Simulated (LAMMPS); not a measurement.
Pressure dependence of Al (fcc) at 1210 K, from the melt.

Computed with classical MD, pair style eam/alloy, file NiAlH_jea.eam.alloy (LAMMPS).

| P (GPa) | state | volume | coordination number | self-diffusion coefficient of Al (not corrected for cell size) |
|---|---|---|---|---|
| 0 | liquid | 19.9138 ± 0.0010 Å³/atom | 12.5 (counted to 3.94 Å) | (1.81 ± 0.03) × 10^-4 cm²/s |
| 2 | liquid | 19.321 ± 0.001 Å³/atom | 12.5 (counted to 3.90 Å) | (1.58 ± 0.03) × 10^-4 cm²/s |
| 5 | liquid | 18.429 ± 0.001 Å³/atom | 12.4 (counted to 3.82 Å) | (1.37 ± 0.02) × 10^-4 cm²/s |

Caution: the potential EAM-type NiAlH_jea.eam.alloy is made for Ni, Ni3Al and hydrogen in them.

Caution: a run this short can hold a crystal over, or a liquid under, the potential's own melting point, which these runs don't give.

Estimate the isothermal bulk modulus at zero pressure. A parabola P(ln V) through the three points gives −dP/d ln V = 67 GPa at zero pressure.

States go by the mean squared displacement: a species diffuses where it passes 1.5 Å², still rises and gives D over 1e-6 cm²/s; a crystal has left its structure where atoms lie 0.35 Å off their sites on average or a cubic box changes its shape by 3 %, or the axial ratios of another lie 8 % off the starting cell's, which the potential's own relaxation can also do.

Errors of D are the spread over four groups of atoms in one short run; a floor of about 5 %, a picked value, is safer.

Uncertainties are statistical and leave out the potential's own error.
